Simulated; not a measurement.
**Si, response to strain**

Take Si in the diamond structure (space group Fd-3m, No. 227; a = 5.434 Å) as the base. Axes: x, y, z lie along the cube axes.

Strains are applied to the cell and any free atomic positions relax; under biaxial strain the out-of-plane vector relaxes too.

Method: PBEsol (PAW, scalar-relativistic without spin-orbit coupling), earlier PAW set.

Notes on the quantities. pressure: mean of the normal stresses, compression positive.

```tsv
variant	smallest direct gap	electron mass	band gap	pressure
base	2.52 eV	0.93 mₑ along k, 0.19 mₑ across (off the special points)	0.47 eV	-0.01 GPa
biaxial strain −1.38 %, plane normal [001], relaxed out of plane	2.44 eV	0.92 mₑ along k, 0.19 mₑ across (off the special points)	0.30 eV	1.62 GPa
isotropic strain +1.00 %	2.51 eV	0.93 mₑ along k, 0.19 mₑ across (off the special points)	0.52 eV	-2.64 GPa
isotropic strain +1.46 %	2.47 eV	0.93 mₑ along k, 0.19 mₑ across (off the special points)	0.54 eV	-3.72 GPa
uniaxial strain ε_zz = +2.99 %	2.36 eV	0.92 mₑ along k, 0.19 mₑ across (off the special points)	0.37 eV	-2.63 GPa
```

Effective masses come from finite differences of ±0.01 Å⁻¹. Along k means along the line from Γ to the band edge. No phonon test of stability was made. k-point labels follow each cell's own Brillouin zone.
